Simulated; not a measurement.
Consider a periodic stack without vacuum, fcc Pd (0 0 1) on tetragonal PbTiO3 (0 0 1) (film strained to the substrate, started from cuts of the bulks and a machine-learned relaxation; slabs Pb3Ti3O9 and Pd12, which can lie off the formulas): substrate slab Pb3Ti3O9, film Pd12, surface cells [[0, 1], [-1, 0]] and [[0, -1], [2, 1]], film strained by -2.7 and -2.7 %, outermost planes Ti/O and Pd/Pd as cut, which need not be the usual terminations and can put a slab off its formula. Its start:

```xyz
27
Lattice="3.8390 0.0000 0.0030 0.0000 3.8390 -0.0307 0.9809 -1.8174 27.2572" Properties=species:S:1:pos:R:3 pbc="T T T"
Pb     3.9331    -0.1611     3.4303
Ti     2.0207     1.7359     1.3115
O      1.9247     1.8506     4.3168
O      1.9773    -0.1366     1.8710
O      3.8982     1.7828     1.8580
Pb     3.8463    -0.0520     8.2370
Ti     1.9300     1.8523     6.0779
O      1.9265     1.8802     9.0568
O      1.9259    -0.0646     6.5983
O      3.8459     1.8546     6.5849
Pb     3.7685    -0.0848    13.0317
Ti     1.9288     1.8980    10.8220
O      2.2303     2.2207    14.0758
O      1.9690     0.0027    11.3377
O      3.8668     1.9444    11.3213
Pd     1.2488     1.3436    17.7925
Pd     3.1807    -0.5633    17.8191
Pd     3.2028     1.2981    15.7399
Pd     1.2437    -0.5824    15.7187
Pd     1.2463     1.4408    21.9793
Pd     3.1659    -0.4792    21.9859
Pd     3.1741     1.3886    19.8892
Pd     1.2558    -0.5320    19.9069
Pd     1.2221     1.5358    26.1045
Pd     3.1363    -0.3726    26.1860
Pd     3.1561     1.4918    24.0537
Pd     1.2371    -0.4274    24.0664
```

The start was prepared with a machine-learned potential, and the result is one local minimum, with the in-plane cell held and forces under 0.04 eV/Å; the film can end far from its bulk form.

Level of theory: PBE (plane waves to 420 eV, PAW). No spin–orbit coupling; the runs are not spin-polarised. Its k-point mesh 8×8×1, Fermi–Dirac width 0.05 eV.

**Question.** Predict the relaxed interface.

**Answer.** 
| Quantity | Result |
|---|---|
| interface area | 14.7 Å² |
| period | 27.00 Å |
| heights between the nearest atoms of the two slabs at the two interfaces | 1.55 and 2.36 Å |
| Pd–Ti contacts across the interfaces within 1.22 times the sum of covalent radii | 5, mean 3.35 Å |
| Pb–Pd contacts across the interfaces within 1.22 times the sum of covalent radii | 2, mean 3.06 Å |
| O–Pd contacts across the interfaces within 1.22 times the sum of covalent radii | 2, mean 2.07 Å |
